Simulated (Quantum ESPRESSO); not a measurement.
**One base run on LiAl2FeO6 (C2/m, 10 atoms in the cell) and variants with several settings moved at once**

```cif
data_Al2FeLiO6
_chemical_formula_sum 'Li1 Al2 Fe1 O6'
_space_group_name_H-M_alt 'P 1'
_space_group_IT_number 1
_cell_length_a 4.92123
_cell_length_b 4.92123
_cell_length_c 5.32220
_cell_angle_alpha 99.484
_cell_angle_beta 99.484
_cell_angle_gamma 120.212
loop_
_space_group_symop_operation_xyz
  'x, y, z'
loop_
_atom_site_label
_atom_site_type_symbol
_atom_site_fract_x
_atom_site_fract_y
_atom_site_fract_z
_atom_site_occupancy
Li1 Li 0.50000 0.50000 0.50000 1
Al1 Al 0.33212 0.66788 0.00000 1
Al2 Al 0.66788 0.33212 0.00000 1
Fe1 Fe 0.00000 0.00000 0.00000 1
O1 O 0.07592 0.40122 0.19609 1
O2 O 0.92408 0.59878 0.80391 1
O3 O 0.59878 0.92408 0.80391 1
O4 O 0.40122 0.07592 0.19609 1
O5 O 0.26497 0.26497 0.80456 1
O6 O 0.73503 0.73503 0.19544 1
```
Moments meant for the start (each program seeds them in its own way; μB, in the order of the atoms Li Al Al Fe O O O O O O): 0.0 0.0 0.0 4.0 0.0 0.0 0.0 0.0 0.0 0.0.

Base run A: Quantum ESPRESSO 7.5 with LDA (PZ)+U, GBRV 1.5 ultrasoft (LDA) pseudopotentials, self-consistent single point.

Its settings: ecutwfc = 50 Ry; ecutrho = 400 Ry; occupations = smearing; smearing = fermi-dirac; degauss = 0.00147 Ry; nspin = 2; K_POINTS = automatic 4 4 4 0 0 0; HUBBARD = atomic; U Fe-3d 5.3 eV; conv_thr = 1e-10 Ry; mixing_beta = 0.3.

The starting cell comes from a database of computed structures (which also holds hypothetical and non-ambient phases and stackings), without a prior relaxation at this level. With one magnetic atom in the cell only a parallel order is possible. With U or open f shells several self-consistent states can exist. In the base run, with a pressure of about -9 GPa the cell is away from its equilibrium volume at this level.

Total energies depend on the potentials, the functional and any Hubbard or dispersion term, so they are compared only between runs that share all of them.

Runs:
- B: ecutwfc: 50 Ry → 90 Ry; ecutrho: 400 Ry → 990 Ry; K_POINTS: automatic 4 4 4 0 0 0 → automatic 3 3 2 0 0 0; HUBBARD: atomic; U Fe-3d 5.3 eV → none (no U); input_dft: default → pbesol [PBEsol]; pseudopotentials: GBRV 1.5 ultrasoft (LDA) → SSSP 1.1.2 precision (PBE)
- C: ecutwfc: 50 Ry → 90 Ry; ecutrho: 400 Ry → 990 Ry; K_POINTS: automatic 4 4 4 0 0 0 → automatic 3 3 3 0 0 0; HUBBARD: atomic; U Fe-3d 5.3 eV → none (no U); input_dft: default → pbesol [PBEsol]; pseudopotentials: GBRV 1.5 ultrasoft (LDA) → SSSP 1.1.2 precision (PBE)

```csv
run,pressure (GPa),largest force (eV/Å),gap on the mesh (eV),size of the net moment (μB/atom),k-points
A,-8.92,0.556,0.997,0.30,24
B,-6.60,0.625,0.453,0.30,8
C,-6.62,0.627,0.455,0.30,10
```

Run C against A: The pressure goes from -8.92 to -6.62 GPa, the largest force goes from 0.556 to 0.627 eV/Å, the gap on the mesh goes from 0.997 to 0.455 eV and the size of the net moment stays at 0.30 μB/atom.

Run B against A: The pressure goes from -8.92 to -6.60 GPa, the largest force goes from 0.556 to 0.625 eV/Å, the gap on the mesh goes from 0.997 to 0.453 eV and the size of the net moment stays at 0.30 μB/atom.
